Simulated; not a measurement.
ZrSe2: alloy series

The parent structure is ZrSe₂ in the CdI2 type structure (space group P-3m1, No. 164; layered, stacked along the Cartesian z axis).

```cif
data_Se2Zr
_chemical_formula_sum 'Zr1 Se2'
_space_group_name_H-M_alt 'P-3m1'
_space_group_IT_number 164
_space_group_name_Hall '-P 3 2"'
_cell_length_a 3.73508
_cell_length_b 3.73508
_cell_length_c 6.03154
_cell_angle_alpha 90.000
_cell_angle_beta 90.000
_cell_angle_gamma 120.000
loop_
_atom_site_label
_atom_site_type_symbol
_atom_site_symmetry_multiplicity
_atom_site_Wyckoff_symbol
_atom_site_fract_x
_atom_site_fract_y
_atom_site_fract_z
_atom_site_occupancy
Zr1 Zr 1 a 0.00000 0.00000 0.00000 1
Se1 Se 2 d 0.33333 0.66667 0.26507 1
```

The other end (x = 1) is ZrO2 in the CdI2 type structure (space group P-3m1, No. 164; a hypothetical phase, not in the database extracts checked; layered, stacked along the Cartesian z axis): 14.14 Å³/atom, gap 3.97 eV; this end may not be an ambient phase.

O replaces a fraction x of Se; each row is one arrangement (x, atoms in the cell, starting space group or random), fully relaxed.

Computed with PBE-D3(BJ), no spin-orbit coupling.

Notes on the quantities. mixing energy: to 0.01 eV only: unlike meshes or grids; against an end that may be hypothetical; gap character: in this cell's own zone, which can be folded.

| case | mixing energy | volume per atom | gap character | band gap |
|---|---|---|---|---|
| base | – | 24.29 Å³ | – | under 0.05 eV |
| x(O) = 0.25, 6 atoms, P3m1 | +0.06 eV/atom | 20.57 Å³ | – | zero |
| x(O) = 0.25, 6 atoms, Cm | +0.05 eV/atom | 22.65 Å³ | indirect, Γ → A | 0.23 eV |
| x(O) = 0.5, 6 atoms, C2/m | -0.05 eV/atom | 17.83 Å³ | indirect, Y₂ → k = (0.100, -0.300, 0.167) in the run's primitive reciprocal basis | 1.14 eV |
| x(O) = 0.5, 3 atoms, P3m1 | +0.05 eV/atom | 17.78 Å³ | indirect, Γ → K | 0.54 eV |

Each cell is one ordered arrangement of few atoms, which overstates ordering effects compared with a random alloy. The x = 0.5 C2/m cell left the layered CdI2 type as it relaxed: each Se now has four Zr neighbours at 2.74 to 2.85 Å instead of three, one of them across the former gap between layers. Its negative mixing energy and its gap belong to this joined structure, not to a layered alloy. Whether these cells are dynamically stable was not tested. The final runs are not spin-polarised. The zero or small gap of Zr2Se3O and ZrSe2 may open or grow at a better level of theory. Labels are those of the standard path for the cell's own space group.
